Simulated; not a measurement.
System: CsCl (Fm-3m, No. 225, 2 atoms in the cell; start mp-573697; a measured phase of this formula has another space group). Method: r²SCAN (PAW).

Numerical settings: plane-wave cutoff 500 eV, 10×10×10 k mesh, Fermi–Dirac smearing 0.05 eV, scalar-relativistic PAW data made under PBE.

Cell (relaxed at this level):

```yaml
crystal:
  lattice:
    - [0.00000, 3.50506, 3.50506]
    - [3.50506, 0.00000, 3.50506]
    - [3.50506, 3.50506, 0.00000]
  atoms:
    - { symbol: Cs, position: [0.00000, 0.00000, 0.00000] }
    - { symbol: Cl, position: [0.50000, 0.50000, 0.50000] }
```

**Question.** Estimate the band gap that the calculation returns.

**Answer.** 
* **band gap**: 5.48 eV (on the SCF k mesh)

Note: the relaxation could not lower the start's symmetry, so the cell can be a saddle point above a distorted one.

Spin–orbit coupling is not included.

Static lattice: no zero-point or thermal effects.

Computing time: about 11 core-seconds (a rough figure).

A start named mp-… is a Materials Project structure, which need not be a measured phase.
